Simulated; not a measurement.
Take GaNi$_{3}$ in the Cu3Au type structure (space group Pm-3m, No. 221; a = 3.529 Å; weakly magnetic (sensitive to the mesh)) as the base.

Calculations: PBEsol, PAW, 420 eV (without spin-orbit coupling).

For the base:

```
Quantity           Result
---------------  --------
Volume per atom  10.99 Å³
Band gap             zero
```

One thing is altered: cell and atoms relaxed at a pressure of 3 GPa.

Q: What does the calculation give for the volume per atom and band gap after the change?

A: The volume per atom decreases by 0.15 Å³ to 10.84 Å³; the band gap is still zero.

The magnetic state is the one reached from the starting moments; the real material's order can differ, and small cells can't hold many antiferromagnetic ones. Load acts through the strain it causes; cell and atoms are relaxed under it. Stability against distortions was not tested.
